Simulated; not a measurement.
Start of a relaxation of a bare Al wire along [110], 19 atoms a period:

```
CELL_PARAMETERS angstrom
     22.50000     0.00000     0.00000
      0.00000    19.50000     0.00000
      0.00000     0.00000     2.85671
ATOMIC_POSITIONS crystal
  Al 0.24607 0.50000 0.00000
  Al 0.30955 0.39641 0.50000
  Al 0.30955 0.60359 0.50000
  Al 0.37304 0.29282 0.00000
  Al 0.37304 0.50000 0.00000
  Al 0.37304 0.70718 0.00000
  Al 0.43652 0.39641 0.50000
  Al 0.43652 0.60359 0.50000
  Al 0.50000 0.29282 0.00000
  Al 0.50000 0.50000 0.00000
  Al 0.50000 0.70718 0.00000
  Al 0.56348 0.39641 0.50000
  Al 0.56348 0.60359 0.50000
  Al 0.62696 0.29282 0.00000
  Al 0.62696 0.50000 0.00000
  Al 0.62696 0.70718 0.00000
  Al 0.69045 0.39641 0.50000
  Al 0.69045 0.60359 0.50000
  Al 0.75393 0.50000 0.00000
```

The numbers are results of PBE (plane waves to 420 eV, PAW), not measurements. Mesh 1×1×22. No spin polarisation. Isolated but for its images some 11 Å away. An idealised model, cut from the bulk lattice. Fermi–Dirac width 0.05 eV. Atoms and the period are free.

Problem. What does it relax into, and how much energy is released?

Solution. The free energy falls by 0.397 eV a period.

```
CELL_PARAMETERS angstrom
     22.50000     0.00000     0.00000
      0.00000    19.50000     0.00000
      0.00000     0.00000     2.71656
ATOMIC_POSITIONS crystal
  Al 0.25088 0.50000 0.00000
  Al 0.30918 0.39012 0.50000
  Al 0.30918 0.60988 0.50000
  Al 0.37335 0.28827 0.00000
  Al 0.37393 0.50000 0.00000
  Al 0.37335 0.71173 0.00000
  Al 0.43568 0.39451 0.50000
  Al 0.43568 0.60549 0.50000
  Al 0.50000 0.28679 0.00000
  Al 0.50000 0.50000 0.00000
  Al 0.50000 0.71321 0.00000
  Al 0.56432 0.39451 0.50000
  Al 0.56432 0.60549 0.50000
  Al 0.62665 0.28827 0.00000
  Al 0.62607 0.50000 0.00000
  Al 0.62665 0.71173 0.00000
  Al 0.69082 0.39012 0.50000
  Al 0.69082 0.60988 0.50000
  Al 0.74912 0.50000 0.00000
```
